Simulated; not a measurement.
The parent structure is Cs$_{2}$SnI$_{6}$ (space group Fm-3m, No. 225).

```xyz
9
Lattice="0.0000 5.7751 5.7751 5.7751 0.0000 5.7751 5.7751 5.7751 0.0000" Properties=species:S:1:pos:R:3 pbc="T T T"
Cs     2.8876     2.8876     2.8876
Cs     8.6627     8.6627     8.6627
Sn     0.0000     0.0000     0.0000
I      2.8700     5.7751     5.7751
I      8.6802     5.7751     5.7751
I      5.7751     2.8700     5.7751
I      5.7751     8.6802     5.7751
I      5.7751     5.7751     2.8700
I      5.7751     5.7751     8.6802
```

Cartesian axes are those of the cell as printed.

Calculations: unnamed code, PBEsol, PAW, cutoff 420 eV, no SOC.

One thing is altered: every lattice vector is shortened by 1.95 %, atoms relaxed at fixed cell.

Q: Predict the stress tensor and what it implies for the stiffness.

A: Stress of the strained cell less that of the base (GPa, compression positive):
```
    0.8     0.0     0.0
    0.0     0.8     0.0
    0.0     0.0     0.8
```

Then B = −ΔP/(ΔV/V₀) with ΔV/V₀ = -0.0574 gives secant stiffness values (nonlinear terms included at this strain): B ≈ 14 GPa.

As a check, the harmonic strain energy −½ V₀ Δσ:ε is 6.4 meV/atom; the computed energy rise is 6.0 meV/atom.

Whether these cells are dynamically stable was not tested. All final runs are without spin polarisation.
